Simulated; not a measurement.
A periodic model of amorphous In12Ga6Zn6O33: The frame is taken from the quench, at a set temperature of 300 K (mean kinetic temperature of the stretch 315 K), run with the CHGNet potential and a short-range wall. O atoms were pushed apart under 1.9 Å during the dynamics, to hinder bonds among them. The volume is set by the preparation, not predicted. It is a model cell: composition and starting density were chosen by hand, and all elements were melted together. The stretch lasted under a few ps.

```xyz
57
Lattice="9.4022 0.0000 0.0000 0.0000 9.4022 0.0000 0.0000 0.0000 9.4022" Properties=species:S:1:pos:R:3 pbc="T T T"
In     0.0601     7.4635     7.4154
In     6.3861     6.0492     9.1765
In     3.7504     8.4553     8.6338
In     7.2161     5.5587     5.8720
In     3.8336     4.0582     1.6058
In     8.4000     8.5790     3.9785
In     4.3565     4.0902     4.6059
In     2.3880     9.1640     2.7889
In     0.3463     2.9965     2.4876
In     4.6255     0.8630     5.2068
In     1.7953     2.0351     8.9439
In     0.4164     6.7015     1.6214
Ga     1.2222     0.8177     6.0309
Ga     7.4653     3.0061     9.3357
Ga     8.0382     0.2654     0.5981
Ga     7.9256     2.2263     5.0077
Ga     1.8560     5.5636     8.7911
Ga     5.0908     3.7245     7.3152
Zn     1.0426     5.8602     4.3034
Zn     6.7752     9.1263     7.1642
Zn     5.2798     7.2934     2.7723
Zn     1.2124     3.9770     6.1158
Zn     4.9608     0.9616     1.8372
Zn     7.1642     4.9982     2.8818
O      6.9589     6.9524     3.9330
O      4.5636     4.5641     8.9340
O      2.2730     0.5803     7.5869
O      1.8103     3.9490     8.0403
O      2.3666     1.0524     4.5000
O      4.2029     2.5965     6.2170
O      0.1200     2.2998     6.0363
O      5.3455     7.6992     0.5742
O      9.2894     5.0174     2.8709
O      5.1704     5.2747     6.2103
O      0.0068     5.7710     6.0048
O      5.0017     5.3017     2.7112
O      2.2585     4.4262     4.4953
O      9.1582     6.0931     9.1170
O      3.1950     0.3661     0.8765
O      9.0906     2.1356     0.4516
O      4.8651     9.1165     7.0139
O      4.4867     8.9905     3.3269
O      8.4565     9.3020     8.2712
O      0.2225     8.7747     5.6383
O      7.1112     6.9648     7.4474
O      2.1214     7.2066     7.9105
O      7.2604     3.8054     4.5903
O      6.6175     1.4544     0.6909
O      4.6721     2.5181     3.1478
O      6.8589     3.2411     7.7125
O      6.8140     0.7306     5.2353
O      8.3938     8.2666     1.7325
O      2.3103     5.7256     1.1830
O      1.1448     7.6471     3.3503
O      7.1135     4.5852     0.9805
O      2.1676     2.7494     1.4994
O      8.6897     1.4164     3.3371
```

All values below come from PBE, scalar-relativistic without spin-orbit coupling (plane waves to 420 eV, PAW). Sampling: the zone centre alone; Fermi-Dirac width 0.02 eV; no spin polarisation.

Task: What static pressure (without the ions' kinetic part) does the frame have on this sampling and cutoff?

Result: -21.9 kbar

Task: Give the DFT forces beside those of the CHGNet potential, and the mean absolute difference of the components.

Result: 
| atom | Fx | Fy | Fz | Fx CHGNet | Fy CHGNet | Fz CHGNet |
|---|---|---|---|---|---|---|
| In1 | -1.00 | 0.40 | 0.35 | -0.95 | 0.46 | 0.29 |
| In2 | -0.70 | 0.47 | -0.16 | -0.69 | 0.40 | -0.12 |
| In3 | -0.30 | 0.02 | -0.23 | -0.29 | 0.21 | -0.10 |
| In4 | 0.56 | 0.46 | -0.57 | 0.52 | 0.32 | -0.54 |
| In5 | -0.52 | 0.18 | -1.07 | -0.38 | -0.11 | -1.00 |
| In6 | -0.61 | 0.63 | -0.81 | -0.49 | 0.61 | -0.78 |
| In7 | -0.28 | 0.18 | -0.88 | -0.23 | -0.04 | -0.83 |
| In8 | 1.28 | 1.28 | 0.72 | 0.62 | 1.20 | 0.64 |
| In9 | 0.35 | -0.12 | -0.50 | 0.25 | -0.24 | -0.25 |
| In10 | -0.64 | -0.94 | -0.79 | -0.73 | -0.58 | -0.83 |
| In11 | -0.52 | 0.01 | 0.76 | -0.22 | -0.22 | 0.70 |
| In12 | -0.33 | -1.13 | -1.24 | -0.39 | -0.56 | -1.15 |
| Ga13 | 1.29 | 0.30 | -0.63 | 1.18 | 0.31 | -0.62 |
| Ga14 | 0.09 | -0.11 | 1.85 | -0.22 | -0.08 | 1.39 |
| Ga15 | 0.13 | 0.60 | 0.14 | 0.24 | 0.40 | 0.24 |
| Ga16 | 0.85 | -1.85 | -0.11 | 0.80 | -1.55 | -0.15 |
| Ga17 | -0.18 | 0.60 | 0.69 | -0.28 | 0.62 | 0.62 |
| Ga18 | 0.29 | 0.43 | 2.00 | 0.38 | 0.31 | 1.76 |
| Zn19 | 0.03 | 0.54 | 0.13 | -0.02 | 0.56 | 0.07 |
| Zn20 | 0.27 | -0.18 | 0.26 | 0.31 | -0.08 | 0.21 |
| Zn21 | 0.06 | -0.21 | -0.35 | 0.20 | -0.05 | -0.44 |
| Zn22 | -0.07 | -0.20 | 0.56 | 0.00 | -0.18 | 0.33 |
| Zn23 | 0.52 | 0.49 | 0.00 | 0.39 | 0.44 | -0.14 |
| Zn24 | -0.11 | -0.05 | 0.30 | -0.07 | -0.01 | 0.36 |
| O25 | 0.62 | -0.39 | 0.36 | 0.39 | -0.49 | 0.34 |
| O26 | 0.02 | -0.10 | 0.42 | 0.07 | 0.01 | 0.38 |
| O27 | -0.95 | 0.76 | -0.16 | -0.61 | 0.42 | 0.09 |
| O28 | -0.19 | -0.90 | -1.22 | -0.16 | -0.63 | -0.99 |
| O29 | 0.33 | -0.62 | 0.29 | 0.36 | -0.67 | 0.23 |
| O30 | -0.24 | 0.70 | -0.23 | -0.15 | 0.74 | -0.10 |
| O31 | -0.20 | 0.81 | 0.15 | -0.29 | 0.54 | 0.13 |
| O32 | -0.16 | -0.28 | 0.13 | -0.29 | -0.25 | 0.32 |
| O33 | -0.57 | -0.22 | -0.07 | -0.37 | -0.20 | -0.05 |
| O34 | -0.34 | -0.66 | -0.59 | -0.28 | -0.57 | -0.60 |
| O35 | -0.18 | -0.23 | -0.14 | -0.21 | -0.25 | -0.13 |
| O36 | 0.58 | 0.91 | 1.47 | 0.36 | 0.69 | 1.38 |
| O37 | 0.27 | -0.32 | 0.37 | 0.29 | -0.25 | 0.33 |
| O38 | 1.50 | 0.23 | -0.17 | 1.37 | 0.14 | -0.30 |
| O39 | -0.19 | -0.32 | 0.12 | -0.07 | -0.28 | -0.09 |
| O40 | 0.51 | 0.05 | 0.13 | 0.56 | 0.14 | 0.06 |
| O41 | 0.51 | -0.08 | -0.06 | 0.50 | -0.13 | -0.22 |
| O42 | 0.19 | -0.20 | -0.13 | 0.20 | -0.22 | -0.03 |
| O43 | -0.35 | -0.59 | -1.04 | -0.36 | -0.64 | -0.91 |
| O44 | -0.84 | -1.33 | 0.65 | -0.75 | -1.05 | 0.61 |
| O45 | 0.39 | 0.28 | -0.56 | 0.46 | 0.26 | -0.55 |
| O46 | 0.67 | -0.54 | 0.49 | 0.62 | -0.57 | 0.41 |
| O47 | -0.86 | 1.80 | -0.35 | -0.83 | 1.62 | -0.35 |
| O48 | -1.36 | -0.66 | 0.67 | -0.96 | -0.54 | 0.61 |
| O49 | -0.06 | 0.16 | -0.44 | -0.05 | 0.34 | -0.25 |
| O50 | -0.20 | 0.59 | -1.86 | -0.15 | 0.47 | -1.43 |
| O51 | 0.28 | -0.46 | 0.43 | 0.27 | -0.44 | 0.39 |
| O52 | -0.25 | 0.83 | 0.55 | -0.21 | 0.67 | 0.47 |
| O53 | 0.23 | 0.07 | -0.28 | 0.07 | -0.01 | -0.26 |
| O54 | -0.31 | -0.37 | 0.12 | -0.27 | -0.44 | 0.33 |
| O55 | 0.50 | -1.12 | -0.06 | 0.58 | -1.07 | -0.05 |
| O56 | 0.08 | 0.14 | -0.03 | -0.03 | 0.37 | 0.01 |
| O57 | 0.08 | 0.27 | 0.62 | 0.00 | 0.15 | 0.58 |
(forces in eV/Å)
Mean absolute difference 0.110 eV/Å against an r.m.s. DFT component of 0.64 eV/Å.
